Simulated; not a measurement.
**AlP (P6_3mc): band-edge transport data**

Consider the following.

```xyz
4
Lattice="3.8613 0.0000 0.0000 -1.9307 3.3440 0.0000 0.0000 0.0000 6.3390" Properties=species:S:1:pos:R:3 pbc="T T T"
Al     0.0000     2.2293     0.0005
Al     1.9307     1.1147     3.1700
P      0.0000     2.2293     2.3766
P      1.9307     1.1147     5.5461
```

The numbers are results of PBEsol, rigid bands (plane waves, PAW, scalar-relativistic), not measurements. Geometry: cell and atoms relaxed with PBEsol.

- band gap = 1.83 eV
- electron conductivity mass (300 K, dilute) = 0.24 (x), 0.24 (y), 1.04 (z) mₑ
- hole conductivity mass (300 K, dilute) = 0.88 (x), 0.88 (y), 1.30 (z) mₑ
- effective density of states N_c (300 K) = 2.9e19 cm⁻³
- effective density of states N_v (300 K) = 5.3e19 cm⁻³
- density-of-states mass, electrons = 1.11 mₑ
- density-of-states mass, holes = 1.64 mₑ
- Seebeck coefficient, n-type 1e19 cm⁻³, 300 K = -319 μV/K
- Seebeck coefficient, p-type 1e19 cm⁻³, 300 K = 355 μV/K

Rigid bands; masses and Seebeck coefficients take one relaxation time τ for all states and one kind of carrier; polarons and phonon drag are left out. Spin-orbit coupling is left out; where it splits the top of the valence band, N_v and the p-type Seebeck coefficient come out somewhat high without it.

AlP (P6_3mc) is not the form stable at room temperature and pressure; it is a metastable, high-pressure, high- or low-temperature or hypothetical form.
